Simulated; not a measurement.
The parent structure is Al2O3 in the corundum structure (space group R-3c, No. 167; a = 4.758 Å, c = 12.992 Å (hexagonal axes)). Axes: x lies along a and z along c of the hexagonal cell.

Method: Kohn–Sham DFT with the r2SCAN functional, run with PAW and 500 eV plane waves, no SOC, earlier PAW set.

Now apply this change: uniaxial stress, 8 GPa tension along z, with the cell and atoms free to relax against it.

Problem. How does this affect the mean lateral Poisson ratio and electron mass?

Solution. The mean lateral Poisson ratio comes out as 0.17; the electron mass is 0.39 mₑ (at Γ).

The levels and masses belong to the bands next to the band gap. Load acts through the strain it causes; cell and atoms are relaxed under it. Effective masses come from finite differences of ±0.01 Å⁻¹. Stability under load was not tested beyond the relaxation.
